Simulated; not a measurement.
System: SiO2 (within 0.1 Å of C222₁, No. 20, 12 atoms in the cell; start mp-555891; a measured phase of this formula has another space group). Method: LDA (PAW).

Run with plane-wave cutoff 520 eV, 8×4×8 k mesh (along the axes of the cell as run), Fermi–Dirac smearing 0.01 eV, scalar-relativistic PAW data made under PBE.

Cell (relaxed at this level):

O$_{2}$Si is modelled in the orthorhombic space group C222₁ (No. 20), Pearson symbol oS24. Lattice parameters: a = 4.8961 Å, b = 8.8039 Å, c = 8.1304 Å, α = 90.00°, β = 90.00°, γ = 90.00°. Si on 8c has 4 O at 1.597–1.609 Å (tetrahedral). O1 on 8c is surrounded by 2 Si at 1.607–1.609 Å (bent). O2 on 4a sees 2 Si at 1.608 Å (bent). O3 on 4b is coordinated by 2 Si at 1.597 Å (linear). (Neighbours: up to the widest gap in distance over summed covalent radii, below 1.35, at either atom.)
(The calculation used a cell of 12 atoms; values per cell refer to that cell.)

Q: What does this level give for the band gap?

A: 
band gap: 5.56 eV (on the SCF k mesh)

Static lattice: no zero-point or thermal effects.

A start named mp-… is a Materials Project structure, which need not be a measured phase.

The program is a first-principles code.
